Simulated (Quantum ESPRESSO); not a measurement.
## Predicting one run from its neighbours: the energy against the cutoff, As (R-3m, 2 atoms in the cell)

```
As
1.0
    3.69877    -1.88940     0.00000
    3.69877     1.88940     0.00000
    2.73362     0.00000     3.12698
As
2
Direct
  0.23172   0.23172   0.23172
  0.77300   0.77300   0.77300
```

Method: PBE, PSlibrary ultrasoft (PBE) pseudopotentials (plane waves; Quantum ESPRESSO).

Base settings: ecutwfc = 30 Ry; ecutrho = 180 Ry; occupations = smearing; smearing = fermi-dirac; degauss = 0.0073499 Ry; potentials = {As: As.pbe-n-rrkjus_psl.1.0.0.UPF}; K_POINTS = automatic 6 6 6 0 0 0; conv_thr = 1e-10 Ry.

Along the ladder ecutrho changes with ecutwfc and stays at six times its value, so both cutoffs act on the energy. The last step of the ladder, which sets the zero, is ecutwfc = 72 Ry with ecutrho = 432 Ry.

The starting cell has typed, rounded lattice constants, without a prior relaxation at this level. Its lattice was rescaled by up to half a per cent. One atom was moved a little off its site on purpose.

An empirical form for the window shown: the miss falls exponentially with the largest wave vector, which goes as √cutoff: ln(ΔF) = a + b·√cutoff.

```
ecutwfc  √cutoff (√Ry)  F less the last step's (meV/atom)  ln of it
-------  -------------  ---------------------------------  --------
10.5 Ry          3.240                             131.30     4.877
12 Ry            3.464                                  ?         ?
13.5 Ry          3.674                              58.43     4.068
15 Ry            3.873                              42.89     3.759
16.5 Ry          4.062                              34.41     3.538
```

**Question.** Fit the line to the 4 rows given and predict the withheld one.

**Answer.** Means: x̄ = 3.7123, ȳ = 4.0605. Σ(x − x̄)(y − ȳ) = -0.6171 and Σ(x − x̄)² = 0.3726, so b = -1.656 and a = ȳ − b·x̄ = 10.208; ΔF halves for each 0.42 in √cutoff. The largest residual of the fitted rows is 0.057. At x = 3.464 the line gives 4.472, that is 87.5 meV/atom. The run gave 86.71 meV/atom, a miss of 0.79 meV/atom (1 %). The table is a window of a longer ladder. The rows were chosen because the form fits them, the withheld one included, so this shows the method and is no test of the form.

Left out of this page: 10 runs of the series outside the window shown, repeating another row's setting, or not comparable.
